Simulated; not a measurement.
**PbTe: pressure series**

The parent structure is PbTe in the rock salt structure (space group Fm-3m, No. 225; a = 6.4420 Å).

Cell and atoms are relaxed at each pressure.

Calculations: PBEsol (plane waves to 420 eV, PAW, without spin-orbit coupling).

Notes on the quantities. electron mass: principal values; hole mass: principal values.

```json
[
 {"change": "base", "band gap": "0.65 eV", "electron mass": "0.098, 0.098, 0.26 mₑ", "hole mass": "0.073, 0.073, 0.38 mₑ"},
 {"change": "P = −2 GPa", "band gap": "___", "electron mass": "0.10, 0.10, 0.29 mₑ", "hole mass": "0.088, 0.088, 0.45 mₑ"},
 {"change": "P = −1 GPa", "band gap": "___", "electron mass": "0.099, 0.099, 0.27 mₑ", "hole mass": "___"},
 {"change": "P = 0.3 GPa", "band gap": "0.63 eV", "electron mass": "0.098, 0.098, 0.25 mₑ", "hole mass": "0.071, 0.071, 0.37 mₑ"},
 {"change": "P = 0.7 GPa", "band gap": "0.61 eV", "electron mass": "0.098, 0.098, 0.25 mₑ", "hole mass": "0.069, 0.069, 0.36 mₑ"},
 {"change": "P = 1.5 GPa", "band gap": "0.57 eV", "electron mass": "0.097, 0.097, 0.24 mₑ", "hole mass": "0.064, 0.064, 0.33 mₑ"},
 {"change": "P = 3 GPa", "band gap": "___", "electron mass": "0.096, 0.096, 0.22 mₑ", "hole mass": "0.057, 0.057, 0.29 mₑ"},
 {"change": "P = 5 GPa", "band gap": "0.42 eV", "electron mass": "0.094, 0.094, 0.19 mₑ", "hole mass": "0.048, 0.048, 0.25 mₑ"},
 {"change": "P = 7.5 GPa", "band gap": "0.32 eV", "electron mass": "0.093, 0.093, 0.16 mₑ", "hole mass": "0.040, 0.040, 0.19 mₑ"},
 {"change": "P = 10 GPa", "band gap": "0.22 eV", "electron mass": "0.093, 0.093, 0.12 mₑ", "hole mass": "–"}
]
```

Some entries are withheld; estimate them.


- P = −2 GPa, band gap: 0.75 eV
- P = −1 GPa, band gap: 0.70 eV
- P = −1 GPa, hole mass: 0.080, 0.080, 0.41 mₑ
- P = 3 GPa, band gap: 0.51 eV

Spin-orbit coupling is missing from the scalar runs, and it is large for Pb and Te. Effective masses come from finite differences of ±0.01 Å⁻¹. Relaxations keep the symmetry of their start, so a distortion to a lower symmetry or another phase is not found. Whether a small gap is open or closed can change with the level of theory.

The program is a code for electronic structure.
